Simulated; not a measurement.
**(MgO)11/(ZnO)9 rock salt (001) superlattice on MgO (ZnO held in this type, which need not be the stable form)**

A (001) superlattice of 11 layers of MgO and 9 of ZnO (both in the rock salt type), in-plane lattice that of MgO; the cell holds Mg11O20Zn9 (ZnO held in this type, which need not be the stable form). Offsets are the edge of ZnO less that of MgO.

Methods: PBE (plane waves to 420 eV, PAW); HSE06 (plane waves to 420 eV, PAW). Geometries and values that name no level are of the first. Spin–orbit coupling is left out; PBE gaps are too small against experiment. Its k-point mesh 8×8×1, Fermi–Dirac width 0.01 eV. HSE06 ran on meshes of its own (7×7×5); its edges and gaps are taken over the mesh and over extra points off it, mostly where PBE has its edges.

```
Quantity                                                                               Result
----------------------------------------------------------------------  ---------------------
period                                                                                43.33 Å
in-plane lattice vector                                                               3.008 Å
strain of bulk ZnO held on this lattice, in plane and along the normal  -1.76 %, then +2.43 %
PBE gap of the superlattice over the mesh and listed points off it                    1.01 eV
valence offset, ZnO less MgO (PBE)                                                   +0.80 eV
valence offset, ZnO less MgO (HSE06 edges on the PBE line-up)                        +0.75 eV
```

```xyz
40
Lattice="3.0078 0.0000 0.0000 0.0000 3.0078 0.0000 0.0000 0.0000 43.3300" Properties=species:S:1:pos:R:3 pbc="T T T"
Mg     0.0000     0.0000     0.0242
O      1.5039     1.5039     0.0498
Mg     1.5039     1.5039     2.1723
O      0.0000     0.0000     2.1678
Mg     0.0000     0.0000     4.2964
O      1.5039     1.5039     4.2973
Mg     1.5039     1.5039     6.4241
O      0.0000     0.0000     6.4240
Mg     0.0000     0.0000     8.5514
O      1.5039     1.5039     8.5514
Mg     1.5039     1.5039    10.6787
O      0.0000     0.0000    10.6787
Mg     0.0000     0.0000    12.8061
O      1.5039     1.5039    12.8061
Mg     1.5039     1.5039    14.9333
O      0.0000     0.0000    14.9335
Mg     0.0000     0.0000    17.0611
O      1.5039     1.5039    17.0602
Mg     1.5039     1.5039    19.1852
O      0.0000     0.0000    19.1896
Mg     0.0000     0.0000    21.3333
O      1.5039     1.5039    21.3077
Zn     1.5039     1.5039    23.4935
O      0.0000     0.0000    23.4777
Zn     0.0000     0.0000    25.6922
O      1.5039     1.5039    25.6949
Zn     1.5039     1.5039    27.9116
O      0.0000     0.0000    27.9105
Zn     0.0000     0.0000    30.1273
O      1.5039     1.5039    30.1275
Zn     1.5039     1.5039    32.3438
O      0.0000     0.0000    32.3438
Zn     0.0000     0.0000    34.5602
O      1.5039     1.5039    34.5600
Zn     1.5039     1.5039    36.7759
O      0.0000     0.0000    36.7770
Zn     0.0000     0.0000    38.9953
O      1.5039     1.5039    38.9926
Zn     1.5039     1.5039    41.1941
O      0.0000     0.0000    41.2098
```
